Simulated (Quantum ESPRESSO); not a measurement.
One base run on MgGeN2 (Pna2_1, 16 atoms in the cell) and variants with one to three settings moved

```xyz
16
Lattice="5.6341 0.0000 0.0000 0.0000 6.7689 0.0000 0.0000 0.0000 5.2997" Properties=species:S:1:pos:R:3 pbc="T T T"
Mg     3.2977     5.9366     5.2980
Mg     2.3365     0.8323     2.6481
Mg     5.1535     2.5521     2.6481
Mg     0.4806     4.2167     5.2980
Ge     0.4140     0.8517     0.0402
Ge     5.2201     5.9172     2.6900
Ge     2.4031     4.2361     2.6900
Ge     3.2311     2.5328     0.0402
N      3.3844     5.7951     2.1498
N      2.2498     0.9738     4.7996
N      5.0668     2.4107     4.7996
N      0.5673     4.3582     2.1498
N      3.1535     2.6619     1.9455
N      2.4806     4.1069     4.5953
N      5.2977     6.0464     4.5953
N      0.3365     0.7225     1.9455
```

Base run A: PBE, PseudoDojo standard norm-conserving (PBE) pseudopotentials in Quantum ESPRESSO, self-consistent single point.

Its settings: ecutwfc = 85 Ry; occupations = fixed; potentials = {Mg: Mg.upf, Ge: Ge.upf, N: N.upf}; K_POINTS = automatic 3 3 3 0 0 0; nbnd = 72; conv_thr = 1e-10 Ry; mixing_beta = 0.4.

The starting cell comes from a database of computed structures (which also holds hypothetical and non-ambient phases and stackings), without a prior relaxation at this level. Its lattice was rescaled by a random factor within 2.5 % of one. In the base run, with a pressure of about -6 GPa the cell is away from its equilibrium volume at this level.

ΔF is the free energy per atom less that of run A. A dash stands where there is no value to compare (another energy zero or no entropy term, no result, no spin, no clean gap, or a mesh too coarse for one). Absolute energies have different zeros for different potentials, functionals, Hubbard and dispersion terms and are not compared across them.

Runs:
- B: nosym: default → true
- C: ecutwfc: 85 Ry → 42 Ry
- D: vdw_corr: default → grimme-d3; dftd3_version: default → 4; dftd3_threebody: default → false [PBE-D3(BJ)]
- E: conv_thr: 1e-10 Ry → 7.3e-06 Ry
- F: ecutrho: default → 680 Ry
- G: K_POINTS: automatic 3 3 3 0 0 0 → automatic 3 2 3 0 0 0
- H: nbnd: 72 → 70
- I: mixing_beta: 0.4 → 0.5; mixing_mode: default → plain
- J: mixing_ndim: default → 6
- K: conv_thr: 1e-10 Ry → 1e-07 Ry
- L: mixing_beta: 0.4 → 0.9

```tsv
run	ΔF (meV/atom)	pressure (GPa)	largest force (eV/Å)	gap on the mesh (eV)	k-points
A	0.00	-5.91	0.112	2.311	8
B	0.01	-5.91	0.112	2.311	14
C	9742.5	-541.55	0.130	2.087	8
D	–	-9.14	0.112	2.311	8
E	0.00	-5.91	0.112	2.311	8
F	0.00	-5.91	0.112	2.311	8
G	1.41	-5.92	0.117	2.310	8
H	0.00	-5.91	0.112	2.311	8
I	0.00	-5.91	0.112	2.311	8
J	0.00	-5.91	0.112	2.311	8
K	0.00	-5.91	0.112	2.311	8
L	0.00	-5.91	0.112	2.311	8
```

Run G against A: The free energy rises by 1.4 meV/atom, the pressure hardly changes (-5.91 to -5.92 GPa), the largest force goes from 0.112 to 0.117 eV/Å and the gap on the mesh moves little (2.311 to 2.310 eV).

Run D against A: The pressure goes from -5.91 to -9.14 GPa, the largest force stays at 0.112 eV/Å and the gap on the mesh stays at 2.311 eV.

Run F against A: The free energy hardly moves (within 1 meV/atom), the pressure stays at -5.91 GPa, the largest force stays at 0.112 eV/Å and the gap on the mesh stays at 2.311 eV.
